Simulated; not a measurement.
A structure of wurtzite SiC, (11-20) cell, strained to AlN (SiC held in this type, which need not be the stable form; held in plane at the lattice of AlN) off equilibrium:

```xyz
8
Lattice="5.4218 0.0000 0.0000 0.0000 5.0182 0.0000 0.0000 0.0000 3.0869" Properties=species:S:1:pos:R:3 pbc="T T T"
Si     0.0000     0.0000     0.0000
C      0.0000     1.8868     0.0000
Si     3.6145     2.5091     0.0000
C      3.6145     4.3959     0.0000
Si     2.7109     0.0000     1.5434
C      2.7109     1.8868     1.5434
Si     0.9036     2.5091     1.5434
C      0.9036     4.3959     1.5434
```

These are PBE (plane waves to 420 eV, PAW) values and carry that method's errors. Scalar-relativistic, without spin–orbit coupling. Its k-point mesh 6×6×10, Fermi–Dirac width 0.01 eV.

What forces act on the atoms (eV/Å, in the order given), and what is the pressure?


```
atom      Fx      Fy     Fz
----  ------  ------  -----
Si1   -0.090  -0.144  0.000
C2    -0.115   0.144  0.000
Si3    0.090  -0.144  0.000
C4     0.115   0.144  0.000
Si5   -0.090  -0.144  0.000
C6    -0.115   0.144  0.000
Si7    0.090  -0.144  0.000
C8     0.115   0.144  0.000
```

Pressure: 0.14 GPa.
